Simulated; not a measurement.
# Fluorite HgF2: properties by level of theory

```
level (code)     lattice constant a (Å)  bulk modulus B0 (GPa)  cohesive energy (eV/atom)  band gap (eV)
---------------  ----------------------  ---------------------  -------------------------  -------------
LDA                 (withheld)                    119                 (withheld)           0.69
PBEsol                   5.539             (withheld)                 (withheld)           0.80
HSE06                    5.565                   99.3                       2.08           2.90
```

Question: Complete the blanks.

Answer: 
- LDA, lattice constant a (Å): 5.453
- LDA, cohesive energy (eV/atom): 3.04
- PBEsol, bulk modulus B0 (GPa): 101
- PBEsol, cohesive energy (eV/atom): 2.51

Computed values are for a static lattice. Levels without +SOC have no spin–orbit coupling; where heavier elements are present it shifts gaps, mostly down, and can invert bands.  Band gaps are at the measured cell; the other values are at each level's own equilibrium volume. Cutoffs and k meshes differ between the levels. The program's density-functional and Hartree–Fock values are scalar-relativistic unless marked +SOC, with PAW data made under PBE.

The program's density-functional and Hartree–Fock values are scalar-relativistic unless marked +SOC, with PAW data made under PBE.

Free atoms are spin-polarised, in the lowest state found; at levels without +SOC their spin–orbit coupling is left out.
